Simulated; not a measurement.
# A Al slab with (111) faces (6 atoms a cell, 6 planes), at the in-plane lattice given

Computed with PBE with D3(BJ) dispersion (plane waves to 420 eV, PAW).

Model: 6-atom slab, 12x12x1 mesh, Fermi-Dirac 0.1 eV, dipole correction, all atoms relaxed; start symmetry kept, larger cells not searched; no spin, no spin-orbit, no U.

End structure:

```xyz
6
Lattice="2.8567 0.0000 0.0000 1.4284 2.4740 0.0000 0.0000 0.0000 38.0000" Properties=species:S:1:pos:R:3 pbc="T T T"
Al     1.4284     0.8247     8.0933
Al     2.8567     1.6493    10.4171
Al     0.0000     0.0000    12.6873
Al     1.4284     0.8247    14.9752
Al     2.8567     1.6493    17.2454
Al     0.0000     0.0000    19.5692
```

| Quantity | Result |
|---|---|
| work function of the top face | 4.12 eV |
| energy released by relaxation | 0.016 eV |
| cost | roughly 80 core-seconds |
